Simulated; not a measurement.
Take TiO2 in the anatase structure (space group I4_1/amd, No. 141; a = 3.778 Å, c = 9.584 Å) as the base.

Calculations: plane-wave PAW DFT at the r2SCAN level (unnamed code 500 eV), no SOC.

Carriers are added at fixed cell with a uniform background, and the atoms are then relaxed within that cell; the Fermi–Dirac width is that of 300 K.

One change was made to it. Results:

| quantity | base | after |
|---|---|---|
| Fermi level relative to the doped band's edge (positive inside the band; to 0.05 eV) | – | +0.45 eV |
| gap between the host's bands | 2.53 eV | 2.82 eV |

Q: Name the change that was made.
A. electrons 3.0×10^21 cm⁻³
B. holes 2.0×10^22 cm⁻³
C. holes 3.0×10^21 cm⁻³

A: B, holes 2.0×10^22 cm⁻³. For comparison, the gap between the host's bands in the other runs: holes 3.0×10^21 cm⁻³ gives 2.56 eV; electrons 3.0×10^21 cm⁻³ gives 2.66 eV.

Carriers are added with a uniform compensating background; total energy and stress of such cells depend on the potential's zero and are not compared; many-body gap narrowing is missing at this level. No phonon test of stability was made. The final runs are not spin-polarised.
